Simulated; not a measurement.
Consider InAs in the zinc blende structure (space group F-43m, No. 216; a = 6.109 Å).

The change: full substitution As → P; the structure is relaxed again.

Levels (PAW): r2SCAN (500 eV, scalar-relativistic without spin-orbit coupling); HSE06 (420 eV, scalar-relativistic without spin-orbit coupling).

The geometry is relaxed with r2SCAN.

| Property | Value |
|---|---|
| r2SCAN band gap | 1.03 eV |

With HSE06 at the same geometry, the band gap goes up by 0.33 eV, from 1.03 eV to 1.36 eV.

Single points use the geometry relaxed with r2SCAN. Stability against distortions was not tested.
